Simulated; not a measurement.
Migration barriers: interstitial Cu in orthorhombic CsPbCl3, charge state +1

Defect: interstitial Cu in orthorhombic CsPbCl3, charge state +1. Computed with PBE, PAW (plane waves to 420 eV).

80-site cell at the relaxed PBE lattice, the Γ point alone, smearing 0.01 eV, spin-restricted, no finite-size correction. No zero-point or tunnelling terms. Spin-orbit coupling is left out. The charge state is imposed; whether it is stable for some Fermi level was not computed. Sites that were not tried may lie lower.

Barriers and site energies in the table: single points on a 2×2×2 k-point mesh shifted by half a step, at the geometries found with the Γ point alone. With the Γ point alone, the start site in the table is itself the lowest site run, so the order of the sites depends on the sampling.

```csv
Route,Start site over the lowest site run (eV),Hop (Å),Forward barrier (eV),Backward barrier (eV),Neighbours at the start,Neighbours at the saddle,Saddle order,"Forward, on the band's own sampling (eV)"
"a concerted move, in which Cu travels most",0.02,2.68,0.09,0.09,"Cl at 2.20, Cl at 2.22, Cl at 2.31 Å",2 Cl at 2.11 Å,not checked,0.10
```

The hop in the table runs along b between two equivalent sites. Repeated alone, it only takes Cu back and forth, so its barrier isn't that of long-range diffusion, which needs further hops. Paths come from climbing-image nudged elastic band runs.   A further band (a concerted move, in which Cu travels most, 2.71 Å) gave 0.093 eV forward on its own sampling, 0.097 eV above the lowest site run, but it passes through another well, so it is not taken as a result. A further band (a concerted move, in which Cu travels most, 2.75 Å) gave 0.099 eV forward on its own sampling, 0.10 eV above the lowest site run, but it passes through another well, so it is not taken as a result.
